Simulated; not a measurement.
Input:

End structure of a Ta vacancy (surface) in a 3x3 cell of the 1x1 (110) surface of bcc Ta:

```yaml
crystal:
  lattice:
    - [8.62309, 0.00000, 0.00000]
    - [-2.87436, 8.12993, 0.00000]
    - [0.00000, 0.00000, 26.50000]
  atoms:
    - { symbol: Ta, position: [0.16667, 0.16667, 0.37116] }
    - { symbol: Ta, position: [0.16667, 0.50000, 0.37116] }
    - { symbol: Ta, position: [0.16667, 0.83333, 0.37116] }
    - { symbol: Ta, position: [0.50000, 0.16667, 0.37116] }
    - { symbol: Ta, position: [0.50000, 0.50000, 0.37116] }
    - { symbol: Ta, position: [0.50000, 0.83333, 0.37116] }
    - { symbol: Ta, position: [0.83333, 0.16667, 0.37116] }
    - { symbol: Ta, position: [0.83333, 0.50000, 0.37116] }
    - { symbol: Ta, position: [0.83333, 0.83333, 0.37116] }
    - { symbol: Ta, position: [0.00000, 0.00000, 0.45686] }
    - { symbol: Ta, position: [0.00163, 0.33340, 0.45544] }
    - { symbol: Ta, position: [0.99837, 0.66660, 0.45544] }
    - { symbol: Ta, position: [0.33340, 0.00163, 0.45544] }
    - { symbol: Ta, position: [0.33145, 0.33145, 0.45623] }
    - { symbol: Ta, position: [0.33421, 0.66579, 0.45486] }
    - { symbol: Ta, position: [0.66660, 0.99837, 0.45544] }
    - { symbol: Ta, position: [0.66579, 0.33421, 0.45486] }
    - { symbol: Ta, position: [0.66855, 0.66855, 0.45623] }
    - { symbol: Ta, position: [0.16137, 0.16137, 0.54938] }
    - { symbol: Ta, position: [0.16581, 0.49916, 0.54405] }
    - { symbol: Ta, position: [0.17095, 0.82905, 0.54269] }
    - { symbol: Ta, position: [0.49916, 0.16581, 0.54405] }
    - { symbol: Ta, position: [0.50000, 0.50000, 0.54239] }
    - { symbol: Ta, position: [0.50084, 0.83420, 0.54405] }
    - { symbol: Ta, position: [0.82905, 0.17095, 0.54269] }
    - { symbol: Ta, position: [0.83420, 0.50084, 0.54405] }
    - { symbol: Ta, position: [0.83863, 0.83863, 0.54938] }
    - { symbol: Ta, position: [0.99941, 0.33307, 0.62539] }
    - { symbol: Ta, position: [0.00059, 0.66693, 0.62539] }
    - { symbol: Ta, position: [0.33307, 0.99941, 0.62539] }
    - { symbol: Ta, position: [0.34871, 0.34871, 0.62845] }
    - { symbol: Ta, position: [0.32846, 0.67154, 0.62940] }
    - { symbol: Ta, position: [0.66693, 0.00059, 0.62539] }
    - { symbol: Ta, position: [0.67154, 0.32846, 0.62940] }
    - { symbol: Ta, position: [0.65129, 0.65129, 0.62845] }
```

Set-up: 35 atoms, 6.8 Å thick at the start (thin: gaps and levels are the slab's own); mesh 4x4x1; 0.1 eV smearing; dipole correction on; 9 atoms held, the rest relaxed; symmetry of the start imposed; no spin, no spin-orbit, no U.

Q: Give the change of the work function at the level PBE.

A: -0.35 eV

Q: What is the computed work function of the top face (PBE)?

A: 4.41 eV

Q: Give the change of the step from the bottom to the top vacuum level, against the clean slab at the level PBE.

A: -0.34 eV

Q: What is the computed formation energy against bcc Ta (PBE)?

A: 1.38 eV
